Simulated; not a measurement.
## CH3 on the 1x1 (0001) surface of hexagonal WC (cut with top plane W), one in a 2x2 cell, started at the site 'bridge W-W (span 2.9 Å)'

Host crystal: hexagonal WC, a metal or without a clear band gap (PBE).

Computed with r2SCAN, at the PBE geometry (plane waves to 500 eV, PAW).

Model: 32-atom slab, 8.4 Å thick at the start under the adsorbate (thin: gaps and levels are the slab's own), 6x6x1 mesh, Fermi-Dirac 0.1 eV, dipole correction, single point; no symmetry held, on the structure that PBE left; no spin, no spin-orbit, no U, no dispersion correction. At the end it is bonded to 3 W. In PBE it is, or lies within 0.03 eV of, the lowest of the starts that converged; the order may differ at this level.

```yaml
adsorption energy against CH4(g) − ½ H2(g) at the same level: -59 kJ/mol
work_function_of_the_top_face: 3.47 eV
change_of_the_work_function: -1.60 eV
change_of_the_step_from_the_bottom_to_the_top_vacuum_level_against_the_clean_slab: -1.58 eV
height of the binding atom over the mean of the host atoms within 0.3 Å of the top one: 1.598 Å
nearest_host_atoms_of_the_binding_atom: W at 2.33 Å, W at 2.34 Å, W at 2.34 Å
note: in the relaxation the adsorbate left its starting site by 0.8 Å
cost: about 7 core-minutes (a rough figure)
```

A negative adsorption energy means that the adsorbate is more stable on the surface than in its reference.
